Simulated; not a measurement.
Cell and atoms of liquid or glassy (it is in mid-quench) Si48N60: The frame is taken from the quench, at a set temperature of 2392 K (mean kinetic temperature of the ramp that ends there 2553 K), run with the CHGNet potential and a short-range wall. N atoms were pushed apart under 1.9 Å during the dynamics, to hinder bonds among them. The volume is set by the preparation, not predicted. It is a model cell: composition and starting density were chosen by hand, and all elements were melted together. Formal charges leave 12 electrons over. Levels lie close to the Fermi energy in this frame, and no moments were tried. The stretch lasted under a few ps.

```yaml
crystal:
  lattice:
    - [10.74914, 0.00000, 0.00000]
    - [0.00000, 10.74914, 0.00000]
    - [0.00000, 0.00000, 10.74914]
  atoms:
    - { symbol: Si, position: [0.34795, 0.55783, 0.91906] }
    - { symbol: Si, position: [0.45751, 0.26795, 0.87283] }
    - { symbol: Si, position: [0.89838, 0.07394, 0.01586] }
    - { symbol: Si, position: [0.02939, 0.71510, 0.76933] }
    - { symbol: Si, position: [0.78753, 0.74310, 0.38300] }
    - { symbol: Si, position: [0.67958, 0.04327, 0.83274] }
    - { symbol: Si, position: [0.25063, 0.81868, 0.82677] }
    - { symbol: Si, position: [0.60373, 0.14259, 0.42671] }
    - { symbol: Si, position: [0.19726, 0.85228, 0.32388] }
    - { symbol: Si, position: [0.09937, 0.47469, 0.57888] }
    - { symbol: Si, position: [0.54446, 0.84831, 0.51423] }
    - { symbol: Si, position: [0.61166, 0.51838, 0.77542] }
    - { symbol: Si, position: [0.86197, 0.55445, 0.06104] }
    - { symbol: Si, position: [0.45316, 0.97508, 0.24319] }
    - { symbol: Si, position: [0.39871, 0.56464, 0.18577] }
    - { symbol: Si, position: [0.48259, 0.81645, 0.95473] }
    - { symbol: Si, position: [0.44868, 0.71163, 0.70583] }
    - { symbol: Si, position: [0.70364, 0.52531, 0.26116] }
    - { symbol: Si, position: [0.06440, 0.08199, 0.18055] }
    - { symbol: Si, position: [0.36696, 0.42623, 0.68089] }
    - { symbol: Si, position: [0.21134, 0.11991, 0.67324] }
    - { symbol: Si, position: [0.41352, 0.28202, 0.12407] }
    - { symbol: Si, position: [0.79453, 0.75696, 0.59190] }
    - { symbol: Si, position: [0.77675, 0.09659, 0.56200] }
    - { symbol: Si, position: [0.60756, 0.12229, 0.11301] }
    - { symbol: Si, position: [0.57962, 0.78473, 0.19916] }
    - { symbol: Si, position: [0.87858, 0.44896, 0.76840] }
    - { symbol: Si, position: [0.94218, 0.98176, 0.72463] }
    - { symbol: Si, position: [0.32408, 0.07344, 0.97032] }
    - { symbol: Si, position: [0.81977, 0.31929, 0.44629] }
    - { symbol: Si, position: [0.24247, 0.83676, 0.62431] }
    - { symbol: Si, position: [0.77509, 0.76417, 0.93019] }
    - { symbol: Si, position: [0.89540, 0.81222, 0.17990] }
    - { symbol: Si, position: [0.75360, 0.25715, 0.76519] }
    - { symbol: Si, position: [0.05982, 0.75980, 0.45262] }
    - { symbol: Si, position: [0.98013, 0.35002, 0.96752] }
    - { symbol: Si, position: [0.13969, 0.51167, 0.11172] }
    - { symbol: Si, position: [0.07122, 0.31784, 0.33378] }
    - { symbol: Si, position: [0.96644, 0.55023, 0.30515] }
    - { symbol: Si, position: [0.47068, 0.68645, 0.39306] }
    - { symbol: Si, position: [0.22822, 0.07186, 0.36741] }
    - { symbol: Si, position: [0.52455, 0.34879, 0.33914] }
    - { symbol: Si, position: [0.24880, 0.51497, 0.38665] }
    - { symbol: Si, position: [0.60523, 0.54012, 0.01100] }
    - { symbol: Si, position: [0.20823, 0.33443, 0.87676] }
    - { symbol: Si, position: [0.07492, 0.93574, 0.98274] }
    - { symbol: Si, position: [0.00998, 0.24664, 0.68319] }
    - { symbol: Si, position: [0.43733, 0.14671, 0.57576] }
    - { symbol: N, position: [0.16495, 0.24196, 0.76362] }
    - { symbol: N, position: [0.27768, 0.48534, 0.55334] }
    - { symbol: N, position: [0.10864, 0.77484, 0.91686] }
    - { symbol: N, position: [0.65815, 0.76127, 0.53897] }
    - { symbol: N, position: [0.40386, 0.81255, 0.60292] }
    - { symbol: N, position: [0.24874, 0.96634, 0.72097] }
    - { symbol: N, position: [0.91623, 0.74020, 0.47781] }
    - { symbol: N, position: [0.05201, 0.77951, 0.28214] }
    - { symbol: N, position: [0.52756, 0.46810, 0.91109] }
    - { symbol: N, position: [0.49346, 0.85876, 0.37451] }
    - { symbol: N, position: [0.05117, 0.07998, 0.65522] }
    - { symbol: N, position: [0.87439, 0.75850, 0.79161] }
    - { symbol: N, position: [0.84838, 0.92709, 0.59386] }
    - { symbol: N, position: [0.30511, 0.00488, 0.25285] }
    - { symbol: N, position: [0.00252, 0.56338, 0.14450] }
    - { symbol: N, position: [0.76188, 0.15234, 0.40896] }
    - { symbol: N, position: [0.93090, 0.36771, 0.32793] }
    - { symbol: N, position: [0.50268, 0.64390, 0.07816] }
    - { symbol: N, position: [0.18265, 0.42791, 0.26746] }
    - { symbol: N, position: [0.18064, 0.86090, 0.46840] }
    - { symbol: N, position: [0.06783, 0.12260, 0.34495] }
    - { symbol: N, position: [0.84269, 0.72321, 0.04954] }
    - { symbol: N, position: [0.34980, 0.63748, 0.30812] }
    - { symbol: N, position: [0.59842, 0.20192, 0.80309] }
    - { symbol: N, position: [0.19039, 0.72117, 0.71149] }
    - { symbol: N, position: [0.48510, 0.55168, 0.65659] }
    - { symbol: N, position: [0.32756, 0.23411, 0.95909] }
    - { symbol: N, position: [0.76897, 0.83377, 0.24860] }
    - { symbol: N, position: [0.57010, 0.05678, 0.57323] }
    - { symbol: N, position: [0.51028, 0.88641, 0.10831] }
    - { symbol: N, position: [0.91347, 0.48396, 0.93488] }
    - { symbol: N, position: [0.29456, 0.44776, 0.80508] }
    - { symbol: N, position: [0.27363, 0.13404, 0.52269] }
    - { symbol: N, position: [0.73235, 0.40463, 0.71338] }
    - { symbol: N, position: [0.68329, 0.88192, 0.88715] }
    - { symbol: N, position: [0.05577, 0.33312, 0.52599] }
    - { symbol: N, position: [0.73420, 0.47876, 0.11666] }
    - { symbol: N, position: [0.01298, 0.53509, 0.71146] }
    - { symbol: N, position: [0.78735, 0.09245, 0.75299] }
    - { symbol: N, position: [0.17286, 0.04625, 0.03722] }
    - { symbol: N, position: [0.69510, 0.40367, 0.39380] }
    - { symbol: N, position: [0.28502, 0.58436, 0.09168] }
    - { symbol: N, position: [0.12571, 0.37616, 0.00846] }
    - { symbol: N, position: [0.73846, 0.09412, 0.00892] }
    - { symbol: N, position: [0.95443, 0.21560, 0.06157] }
    - { symbol: N, position: [0.59375, 0.65508, 0.30763] }
    - { symbol: N, position: [0.72167, 0.60102, 0.87050] }
    - { symbol: N, position: [0.47409, 0.41370, 0.20599] }
    - { symbol: N, position: [0.93830, 0.29558, 0.81274] }
    - { symbol: N, position: [0.07745, 0.57442, 0.44735] }
    - { symbol: N, position: [0.40636, 0.25719, 0.69195] }
    - { symbol: N, position: [0.36444, 0.92677, 0.88264] }
    - { symbol: N, position: [0.46064, 0.13487, 0.06762] }
    - { symbol: N, position: [0.93665, 0.95322, 0.90545] }
    - { symbol: N, position: [0.58063, 0.06757, 0.24851] }
    - { symbol: N, position: [0.39035, 0.71388, 0.86258] }
    - { symbol: N, position: [0.94866, 0.97622, 0.13967] }
    - { symbol: N, position: [0.83299, 0.24435, 0.60152] }
    - { symbol: N, position: [0.47826, 0.24789, 0.43803] }
    - { symbol: N, position: [0.82244, 0.62171, 0.29374] }
```

Computed with PBE, scalar-relativistic without spin-orbit coupling (plane waves to 420 eV, PAW). Sampling: the zone centre alone; Fermi-Dirac width 0.1 eV; no spin polarisation. One k-point is coarse where levels lie close to the Fermi energy, as here: forces can move by some tenths of an eV/Å on a denser mesh.

Q: What static pressure (without the ions' kinetic part) does the frame have on this sampling and cutoff?

A: 4.22 GPa

Q: What forces act on the atoms?

A: 
```json
[
 {"atom": "Si1", "Fx": "1.36", "Fy": "0.66", "Fz": "1.20"},
 {"atom": "Si2", "Fx": "3.46", "Fy": "-0.71", "Fz": "-2.91"},
 {"atom": "Si3", "Fx": "-4.33", "Fy": "0.91", "Fz": "-0.10"},
 {"atom": "Si4", "Fx": "-0.32", "Fy": "-1.22", "Fz": "1.14"},
 {"atom": "Si5", "Fx": "-1.96", "Fy": "1.43", "Fz": "-2.91"},
 {"atom": "Si6", "Fx": "-4.24", "Fy": "-2.21", "Fz": "7.99"},
 {"atom": "Si7", "Fx": "-0.33", "Fy": "2.02", "Fz": "5.15"},
 {"atom": "Si8", "Fx": "0.15", "Fy": "-1.62", "Fz": "-4.74"},
 {"atom": "Si9", "Fx": "1.70", "Fy": "0.01", "Fz": "-9.24"},
 {"atom": "Si10", "Fx": "0.56", "Fy": "0.99", "Fz": "0.17"},
 {"atom": "Si11", "Fx": "-4.34", "Fy": "3.71", "Fz": "3.79"},
 {"atom": "Si12", "Fx": "1.27", "Fy": "0.69", "Fz": "-1.40"},
 {"atom": "Si13", "Fx": "0.61", "Fy": "2.90", "Fz": "-0.75"},
 {"atom": "Si14", "Fx": "2.88", "Fy": "-1.11", "Fz": "-0.33"},
 {"atom": "Si15", "Fx": "4.48", "Fy": "-1.28", "Fz": "-1.58"},
 {"atom": "Si16", "Fx": "0.38", "Fy": "2.93", "Fz": "0.18"},
 {"atom": "Si17", "Fx": "3.92", "Fy": "-3.32", "Fz": "1.22"},
 {"atom": "Si18", "Fx": "-2.19", "Fy": "-0.84", "Fz": "4.72"},
 {"atom": "Si19", "Fx": "0.11", "Fy": "1.62", "Fz": "-0.33"},
 {"atom": "Si20", "Fx": "3.17", "Fy": "-0.68", "Fz": "-8.19"},
 {"atom": "Si21", "Fx": "-1.87", "Fy": "-3.06", "Fz": "-0.11"},
 {"atom": "Si22", "Fx": "-1.56", "Fy": "-0.51", "Fz": "0.42"},
 {"atom": "Si23", "Fx": "6.46", "Fy": "4.02", "Fz": "6.64"},
 {"atom": "Si24", "Fx": "2.35", "Fy": "-3.19", "Fz": "2.18"},
 {"atom": "Si25", "Fx": "4.41", "Fy": "1.00", "Fz": "-3.03"},
 {"atom": "Si26", "Fx": "3.88", "Fy": "-2.82", "Fz": "2.02"},
 {"atom": "Si27", "Fx": "1.92", "Fy": "3.25", "Fz": "2.41"},
 {"atom": "Si28", "Fx": "-1.85", "Fy": "-0.17", "Fz": "-0.42"},
 {"atom": "Si29", "Fx": "0.98", "Fy": "-2.18", "Fz": "1.09"},
 {"atom": "Si30", "Fx": "-0.18", "Fy": "-2.15", "Fz": "-1.34"},
 {"atom": "Si31", "Fx": "1.01", "Fy": "4.00", "Fz": "-5.41"},
 {"atom": "Si32", "Fx": "-2.07", "Fy": "0.16", "Fz": "-9.70"},
 {"atom": "Si33", "Fx": "4.83", "Fy": "1.37", "Fz": "-1.68"},
 {"atom": "Si34", "Fx": "-0.55", "Fy": "-2.53", "Fz": "-1.75"},
 {"atom": "Si35", "Fx": "-0.13", "Fy": "-3.00", "Fz": "-1.55"},
 {"atom": "Si36", "Fx": "-1.35", "Fy": "-4.83", "Fz": "0.89"},
 {"atom": "Si37", "Fx": "3.93", "Fy": "-3.74", "Fz": "0.05"},
 {"atom": "Si38", "Fx": "2.77", "Fy": "-2.76", "Fz": "2.81"},
 {"atom": "Si39", "Fx": "0.43", "Fy": "-1.61", "Fz": "1.40"},
 {"atom": "Si40", "Fx": "-0.80", "Fy": "-0.58", "Fz": "3.17"},
 {"atom": "Si41", "Fx": "-2.08", "Fy": "2.62", "Fz": "3.18"},
 {"atom": "Si42", "Fx": "3.48", "Fy": "2.68", "Fz": "-0.01"},
 {"atom": "Si43", "Fx": "0.10", "Fy": "1.46", "Fz": "2.43"},
 {"atom": "Si44", "Fx": "5.79", "Fy": "2.66", "Fz": "3.10"},
 {"atom": "Si45", "Fx": "1.64", "Fy": "-1.56", "Fz": "2.02"},
 {"atom": "Si46", "Fx": "-0.35", "Fy": "-3.91", "Fz": "-1.33"},
 {"atom": "Si47", "Fx": "2.04", "Fy": "-3.08", "Fz": "-4.26"},
 {"atom": "Si48", "Fx": "-2.58", "Fy": "3.77", "Fz": "-0.62"},
 {"atom": "N49", "Fx": "-1.48", "Fy": "0.36", "Fz": "-0.83"},
 {"atom": "N50", "Fx": "-2.54", "Fy": "-0.39", "Fz": "-1.09"},
 {"atom": "N51", "Fx": "1.72", "Fy": "2.52", "Fz": "0.21"},
 {"atom": "N52", "Fx": "2.22", "Fy": "-2.23", "Fz": "-0.93"},
 {"atom": "N53", "Fx": "-0.62", "Fy": "1.22", "Fz": "-1.14"},
 {"atom": "N54", "Fx": "-1.99", "Fy": "-1.35", "Fz": "-1.96"},
 {"atom": "N55", "Fx": "-6.04", "Fy": "-0.61", "Fz": "2.36"},
 {"atom": "N56", "Fx": "-0.92", "Fy": "0.29", "Fz": "0.18"},
 {"atom": "N57", "Fx": "-4.93", "Fy": "-4.16", "Fz": "-4.67"},
 {"atom": "N58", "Fx": "-1.43", "Fy": "1.23", "Fz": "-6.46"},
 {"atom": "N59", "Fx": "-2.24", "Fy": "1.71", "Fz": "0.58"},
 {"atom": "N60", "Fx": "1.23", "Fy": "-0.72", "Fz": "-3.03"},
 {"atom": "N61", "Fx": "-0.89", "Fy": "2.11", "Fz": "1.09"},
 {"atom": "N62", "Fx": "-0.77", "Fy": "0.54", "Fz": "0.68"},
 {"atom": "N63", "Fx": "-1.95", "Fy": "-0.28", "Fz": "1.74"},
 {"atom": "N64", "Fx": "-0.78", "Fy": "0.58", "Fz": "0.75"},
 {"atom": "N65", "Fx": "-3.15", "Fy": "3.31", "Fz": "-0.60"},
 {"atom": "N66", "Fx": "2.00", "Fy": "1.13", "Fz": "0.40"},
 {"atom": "N67", "Fx": "-1.10", "Fy": "-0.49", "Fz": "-0.07"},
 {"atom": "N68", "Fx": "-0.47", "Fy": "-0.72", "Fz": "7.84"},
 {"atom": "N69", "Fx": "2.56", "Fy": "1.86", "Fz": "-2.60"},
 {"atom": "N70", "Fx": "3.47", "Fy": "-1.99", "Fz": "5.50"},
 {"atom": "N71", "Fx": "-4.48", "Fy": "-1.34", "Fz": "2.94"},
 {"atom": "N72", "Fx": "0.72", "Fy": "-1.15", "Fz": "2.34"},
 {"atom": "N73", "Fx": "-0.42", "Fy": "-0.95", "Fz": "-1.06"},
 {"atom": "N74", "Fx": "1.20", "Fy": "-1.27", "Fz": "3.17"},
 {"atom": "N75", "Fx": "-3.39", "Fy": "2.83", "Fz": "-3.62"},
 {"atom": "N76", "Fx": "-5.93", "Fy": "1.84", "Fz": "3.83"},
 {"atom": "N77", "Fx": "0.73", "Fy": "-1.43", "Fz": "-2.26"},
 {"atom": "N78", "Fx": "-1.57", "Fy": "0.26", "Fz": "0.15"},
 {"atom": "N79", "Fx": "-1.15", "Fy": "-0.07", "Fz": "-1.67"},
 {"atom": "N80", "Fx": "-2.63", "Fy": "2.87", "Fz": "6.86"},
 {"atom": "N81", "Fx": "1.91", "Fy": "-1.58", "Fz": "-1.11"},
 {"atom": "N82", "Fx": "-1.71", "Fy": "4.01", "Fz": "1.88"},
 {"atom": "N83", "Fx": "-3.87", "Fy": "1.14", "Fz": "-0.26"},
 {"atom": "N84", "Fx": "-0.24", "Fy": "-0.65", "Fz": "1.81"},
 {"atom": "N85", "Fx": "-2.54", "Fy": "0.34", "Fz": "-2.02"},
 {"atom": "N86", "Fx": "-0.24", "Fy": "0.37", "Fz": "-0.73"},
 {"atom": "N87", "Fx": "5.99", "Fy": "1.22", "Fz": "-4.33"},
 {"atom": "N88", "Fx": "0.15", "Fy": "-0.35", "Fz": "0.52"},
 {"atom": "N89", "Fx": "-3.01", "Fy": "1.88", "Fz": "-2.86"},
 {"atom": "N90", "Fx": "-4.76", "Fy": "-1.41", "Fz": "-5.65"},
 {"atom": "N91", "Fx": "2.61", "Fy": "2.51", "Fz": "-0.46"},
 {"atom": "N92", "Fx": "-2.99", "Fy": "0.07", "Fz": "-0.07"},
 {"atom": "N93", "Fx": "0.97", "Fy": "-0.88", "Fz": "0.34"},
 {"atom": "N94", "Fx": "3.33", "Fy": "-1.37", "Fz": "-3.26"},
 {"atom": "N95", "Fx": "-3.34", "Fy": "1.40", "Fz": "2.40"},
 {"atom": "N96", "Fx": "-0.07", "Fy": "2.83", "Fz": "-0.58"},
 {"atom": "N97", "Fx": "-2.43", "Fy": "1.24", "Fz": "0.89"},
 {"atom": "N98", "Fx": "1.55", "Fy": "1.86", "Fz": "-2.26"},
 {"atom": "N99", "Fx": "-0.27", "Fy": "2.34", "Fz": "1.35"},
 {"atom": "N100", "Fx": "2.18", "Fy": "0.86", "Fz": "5.11"},
 {"atom": "N101", "Fx": "-0.30", "Fy": "-2.66", "Fz": "-2.23"},
 {"atom": "N102", "Fx": "0.83", "Fy": "3.29", "Fz": "-1.50"},
 {"atom": "N103", "Fx": "-0.14", "Fy": "-0.81", "Fz": "7.22"},
 {"atom": "N104", "Fx": "-1.88", "Fy": "-3.04", "Fz": "-0.67"},
 {"atom": "N105", "Fx": "1.50", "Fy": "-1.58", "Fz": "-1.01"},
 {"atom": "N106", "Fx": "1.29", "Fy": "0.56", "Fz": "-0.32"},
 {"atom": "N107", "Fx": "0.36", "Fy": "-3.78", "Fz": "2.86"},
 {"atom": "N108", "Fx": "3.13", "Fy": "-3.54", "Fz": "0.59"}
]
```
(forces in eV/Å)
